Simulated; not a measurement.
S on the 1x1 (0001) surface of hcp Ti, one in a 2x2 cell, started at the site 'hollow Ti-Ti-Ti'

Level of theory: PBE (plane waves to 420 eV, PAW).

Slab: 17 atoms, 6.8 Å thick at the start under the adsorbate (thin: gaps and levels are the slab's own); k 6x6x1, smearing 0.1 eV, dipole-corrected; 8 atoms held, the rest relaxed; held to the start's symmetry, so lower structures may exist; no spin, no spin-orbit, no U, no dispersion correction. At the end it is bonded to 3 Ti. In PBE it is, or lies within 0.03 eV of, the lowest of the starts that converged.

The adsorption energy against ⅛ S8(g) is -3.49 eV, the work function of the top face comes out as 4.73 eV and the change of the work function comes out as 0.34 eV. The change of the step from the bottom to the top vacuum level, against the clean slab is 0.35 eV. The energy released by relaxation is 0.81 eV. The height of the binding atom over the mean of the host atoms within 0.3 Å of the top one is 1.668 Å and the nearest host atoms of the binding atom comes out as Ti at 2.41 Å, Ti at 2.41 Å, Ti at 2.41 Å. The largest move of a host atom is 0.06 Å and the cost comes out as roughly 2.4 core-minutes.

A negative adsorption energy means that the adsorbate is more stable on the surface than in its reference.
